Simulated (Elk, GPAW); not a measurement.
An Elk input for a self-consistent single point of As (P-1, 2 atoms in the cell) (DFT, PBE, all-electron FP-LAPW, Elk's shipped species files, APW+lo basis with extra local orbitals):

```
tasks
  0

xctype
  20

rgkmax
  7.5

gmaxvr
  14.0

nxlo
  2

lorbcnd
  .true.

rmtscf
  0.91

lmaxi
  3

swidth
  0.00367493

maxscl
  100

avec
    3.4768350346    2.0073520887    6.8601781336
   -3.4768350346    2.0073520887    6.8601781336
    0.0000000000   -4.0147028407    6.8601785247

atoms
  1
  'As.in'
  2
  0.2157810000  0.2254570000  0.2270620000    0.0 0.0 0.0
  0.7842190000  0.7745430000  0.7729380000    0.0 0.0 0.0

ngridk
  7 7 7
```

### Question
Write the same calculation as an input for GPAW.

### Answer
One input that does it (others would too):

```python
from ase import Atoms
from ase.units import GPa
from gpaw import GPAW, PW, FermiDirac

atoms = Atoms(['As', 'As'],
              cell=[[1.839862, 1.062245, 3.630250],
                    [-1.839862, 1.062245, 3.630250],
                    [0.000000, -2.124489, 3.630250]],
              scaled_positions=[[0.215781, 0.225457, 0.227062],
                                [0.784219, 0.774543, 0.772938]],
              pbc=True)

calc = GPAW(mode=PW(600),
            xc='PBE',
            kpts=(7, 7, 7),
            occupations=FermiDirac(0.1),
            nbands=-10,
            convergence={'density': 1e-05},
            symmetry={'symmorphic': False, 'tolerance': 0.0005},
            maxiter=120,
            txt='-')

atoms.calc = calc

energy = atoms.get_potential_energy()
print('Energy (eV):', round(energy, 6))
forces = atoms.get_forces()
print('Forces (eV/Ang):')
print(forces.round(5))
stress = atoms.get_stress()
print('Stress (GPa, Voigt):', (stress / GPa).round(4))
```

Basis settings and potentials, where a program has them, do not carry over. This input uses DFT PBE, plane waves, GPAW PAW datasets PBE (gpaw-data 1.0.1).

The starting cell comes from a database of computed structures (which also holds hypothetical and non-ambient phases and stackings), without a prior relaxation at this level. Its atoms were displaced at random from the sites of space group no. 166. For this run, on top of that: lattice scaled by 0.98.
